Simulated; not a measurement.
Dislocation cores: Si (diamond structure), 30 degree partial dipole on the glide set

Computed with PBE (plane waves to 420 eV, PAW).

Two lines of opposite Burgers vector (2.233 Å) along the third cell vector, in a periodic array with alternating signs; 96 atoms, 1 lattice period(s) along the line, lines started 13.399 Å apart from the isotropic elastic field, cell sheared by the plastic strain and held. Neutral cell; one period admits no reconstruction along the line. Start: start 0.1 of the period along x, slip sign +1, 1 period. The relaxation kept the symmetry of its start, so a lower minimum of less symmetry isn't excluded. k-points: Γ-centred 1×1×6 mesh; occupations: Fermi-Dirac, 0.050 eV; spin polarisation not allowed. No spin-orbit coupling.

This is the lowest structure found from a few starts, not a proven ground state.

```
Quantity                                                                                                                                             Value
---------------------------------------------------------------------------------------------------------------------------  -----------------------------
energy over the perfect cell per length of line (core and elastic energy of this array, and the fault between the partials)                     0.453 eV/Å
distance between the nearest two lines after relaxation                                                                                             12.2 Å
pressure of the held cell                                                                                                                         0.21 GPa
place of the lines against their start                                                                                                  moved by about 2 Å
number of neighbours within 2.824 Å                                                                                          3 for 2 atoms, 4 for 94 atoms
mean Si-Si distance (least to greatest)                                                                                           2.366 Å (2.298 to 2.433)
electronic character of the cell                                                                                               bands cross the Fermi level
```
